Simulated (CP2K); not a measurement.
CP2K run on CsCl (P4mm, 2 atoms in the cell): self-consistent single point.

Method of the run: PBE, GPW, DZVP-MOLOPT-SR-GTH basis, GTH-PBE potentials (GTH_POTENTIALS) run with CP2K.

The change in words: 1 x 1 x 1 supercell, one Cs atom moved by 0.02 angstrom along z. Reference geometry:
```xyz
2
Lattice="4.1406 0.0000 0.0000 0.0000 4.1406 0.0000 0.0000 0.0000 4.1406" Properties=species:S:1:pos:R:3 pbc="T T T"
Cs     0.0000     0.0000     0.0000
Cl     2.0703     2.0703     2.0703
```

Reference input (self-consistent single point, DFT PBE, GPW, DZVP-MOLOPT-SR-GTH basis, GTH-PBE potentials (GTH_POTENTIALS)): CUTOFF = 500 Ry; REL_CUTOFF = 60 Ry; SMEAR/METHOD = FERMI_DIRAC; ELECTRONIC_TEMPERATURE = 232.09 K; KPOINTS/SCHEME = MONKHORST-PACK 4 4 4; GAMMA_CENTERED = T; XC_FUNCTIONAL = PBE; Cs/BASIS_SET = DZVP-MOLOPT-SR-GTH; Cs/POTENTIAL = GTH-PBE-q9; Cl/BASIS_SET = DZVP-MOLOPT-SR-GTH; Cl/POTENTIAL = GTH-PBE-q7; METHOD = GPW. This run's input differs from it in these lines:

```diff
@@ -70,3 +70,3 @@
       SCALED
-      Cs       0.00000000     0.00000000     0.00000000
+      Cs       0.00000000     0.00000000     0.00483000
       Cl       0.50000000     0.50000000     0.50000000
```

The program printed (abridged):

```
 SCF WAVEFUNCTION OPTIMIZATION

  Step     Update method      Time    Convergence         Total energy    Change
     1 NoMix/Diag. 0.20E+00      -     2.05607579       -35.3017157154 -3.53E+01
     2 Broy./Diag. 0.20E+00      -     0.04729094       -34.8325891843  4.69E-01
     3 Broy./Diag. 0.20E+00      -     0.10756187       -35.1090772312 -2.76E-01
     4 Broy./Diag. 0.20E+00      -     0.01406160       -35.2673519785 -1.58E-01
     5 Broy./Diag. 0.20E+00      -     0.02353589       -35.2112016123  5.62E-02
     6 Broy./Diag. 0.20E+00      -     0.00449585       -35.2382503662 -2.70E-02
   [... 2 lines left out ...]
     9 Broy./Diag. 0.20E+00      -     0.00016243       -35.2461375986  2.84E-04
    10 Broy./Diag. 0.20E+00      -     0.00000480       -35.2460934688  4.41E-05
    11 Broy./Diag. 0.20E+00      -     0.00000125       -35.2460775058  1.60E-05
    12 Broy./Diag. 0.20E+00      -     0.00000043       -35.2460775994 -9.36E-08
  *** SCF run converged in    12 steps ***

  Overlap energy of the core charge distribution:               0.00000000000000
  Self energy of the core charge distribution:                -76.02798656344766
  Core Hamiltonian energy:                                     16.08368323453121
  Hartree energy:                                              30.88404957791500
  Exchange-correlation energy:                                 -6.18582384839471
  Electronic entropic energy:                                  -0.00000000000000
  Fermi energy:                                                 0.16106922874729

  Total energy:                                               -35.24607759939615
  Total energy (extrapolated to T->0):                        -35.24607759939615

   [... lines left out ...]

 STRESS| Analytical stress tensor [bar]
 STRESS|                        x                   y                   z
 STRESS|      x        7.65373059216E+03   6.60424057453E-06   6.14644814395E-06
 STRESS|      y        6.60424057453E-06   7.65373000481E+03   6.14751737865E-06
 STRESS|      z        6.14644814395E-06   6.14751737865E-06   7.64562258655E+03
 STRESS| 1/3 Trace                                             7.65102772784E+03
```

The run converged in 12 iterations. Against the reference run the free energy hardly moves (within 1 meV/atom), the pressure moves little (0.76 to 0.77 GPa), the largest force goes from 0.000 to 0.018 eV/Å and the gap on the mesh stays at 5.172 eV.

The starting cell has typed, rounded lattice constants, without a prior relaxation at this level. Its lattice was rescaled by up to half a per cent. For this run, on top of that: 1 x 1 x 1 supercell, one Cs atom moved by 0.02 angstrom along z. Values carry the incompleteness of an atom-centred basis.
